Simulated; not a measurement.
Consider BaTiO₃ in the cubic perovskite structure (space group Pm-3m, No. 221; a = 3.970 Å).

Perturbation: cell and atoms relaxed at a pressure of 18 GPa.

Levels (PAW): PBEsol (420 eV, without spin-orbit coupling); r2SCAN (500 eV, no SOC); HSE06 (420 eV, no spin-orbit coupling).

One geometry, relaxed with PBEsol, under each level:

```tsv
level	band gap	lowest conduction level above the VBM at special points	pressure
PBEsol	1.94 eV	Γ 1.94 eV; X 2.12 eV; M 4.11 eV; R 4.91 eV	18.00 GPa
r2SCAN	?	?	?
HSE06	3.44 eV	Γ 3.44 eV; X 3.63 eV; M 5.77 eV	–
```

**Question.** Give the withheld r2SCAN results.

**Answer.** 
- r2SCAN, band gap: 2.40 eV
- r2SCAN, lowest conduction level above the VBM at special points: Γ 2.40 eV; X 2.55 eV; M 4.47 eV; R 5.28 eV
- r2SCAN, pressure: 22.90 GPa

Single points use the geometry relaxed with PBEsol. Their cutoffs differ, which shifts pressures a little. Load acts through the strain it causes; cell and atoms are relaxed under it. No phonon test of stability was made. Competing high-pressure phases were not computed. All final runs are without spin polarisation. Many cubic perovskites are stable only at high temperature; tilts and polar distortions were not tested. This is not the structure that BaTiO3 has at room temperature and ambient pressure.
